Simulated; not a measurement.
# Lattice constant a of perovskite-rhombo BaTiO3 (model structure) at several levels of theory

The cell is the ferroelectric rhombohedral one (R3m), and a is given in the hexagonal setting, so it is close to a face diagonal of the five-atom perovskite cell, not its edge. No measured value is used here.

```csv
level (code),value (Å)
LDA,5.576
PBEsol,5.635
r²SCAN,5.680
```

The program's density-functional and Hartree–Fock values are scalar-relativistic unless marked +SOC, with PAW data made under PBE.

A model structure was made by putting elements into a prototype or built by hand; it is no filed structure, need not be a known phase, and can be a saddle point held by its symmetry.

The program is a code for electronic structure.
